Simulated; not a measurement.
**Hypothetical fluorite YbSi2: thickness series**

Take YbSi2 in the fluorite structure (space group Fm-3m, No. 225; a = 6.431 Å; a hypothetical phase, not in the database extracts checked) as the base. Axes: x, y, z lie along the cube axes.

Free-standing slabs (3 atom(s) a layer) normal to [111] with 15 Å of vacuum; in-plane cell held at bulk, atoms relaxed. The slabs of 2 and 4 layers did not stay fluorite: their outer Yb moved outside the Si, and their shortest distance is a new Si–Si bond. In those of 1 and 3 layers Si stays outermost and the shortest distance is Yb–Si.

The values are results of r2SCAN (plane waves to 500 eV, PAW, no SOC), not measurements.

| change | thickness between the outermost nuclei | shortest interatomic distance |
|---|---|---|
| base | – | 2.785 Å |
| 1 layer | 1.39 Å | 2.715 Å |
| 2 layers | 4.74 Å | 2.360 Å |
| 3 layers | 8.43 Å | 2.689 Å |
| 4 layers | 11.68 Å | 2.398 Å |

The state of the 4f shell was not checked for lower solutions. No phonon test of stability was made. The rebuilt slab of 4 layers lies lower in energy per atom than the fluorite bulk, despite its surfaces, so fluorite is not the favoured structure. The slabs of 1 and 3 layers may have kept it only because they relaxed from a symmetric start, so the switch between odd and even layers should not be read as a trend with thickness. Seeded moments were not kept for the base. The final runs are not spin-polarised.

The program is a quantum-chemistry and plane-wave code.
